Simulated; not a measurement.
La on the 1x1 (111) surface of rock-salt TiN (cut with top plane Ti), one in a 3x3 cell, started at the site 'hollow Ti-Ti-Ti over Ti at depth 2.3 Å'

Host crystal: rock-salt TiN, a metal or without a clear band gap (PBE).

Level of theory: PBE (plane waves to 420 eV, PAW).

Slab: 64 atoms, 7.2 Å thick at the start under the adsorbate (thin: gaps and levels are the slab's own); k 4x4x1, smearing 0.1 eV, dipole-corrected; 27 atoms held, the rest relaxed; start symmetry kept, larger cells not searched; no spin, no spin-orbit, no U, no dispersion correction. At the end it is bonded to 3 Ti. In PBE it is, or lies within 0.03 eV of, the lowest of the starts that converged.

| Quantity | Value |
|---|---|
| adsorption energy against an atom of fcc La | -0.82 eV |
| work function of the top face | 2.88 eV |
| change of the work function | -1.76 eV |
| change of the step from the bottom to the top vacuum level, against the clean slab | -1.76 eV |
| energy released by relaxation | 1.34 eV |
| height of the binding atom over the mean of the host atoms within 0.3 Å of the top one | 4.798 bohr |
| nearest host atoms of the binding atom | Ti at 3.09 Å, Ti at 3.09 Å, Ti at 3.09 Å |
| largest move of a host atom | 0.05 Å |
| cost | about 28 core-minutes (a rough figure) |

A negative adsorption energy means that the adsorbate is more stable on the surface than in its reference.
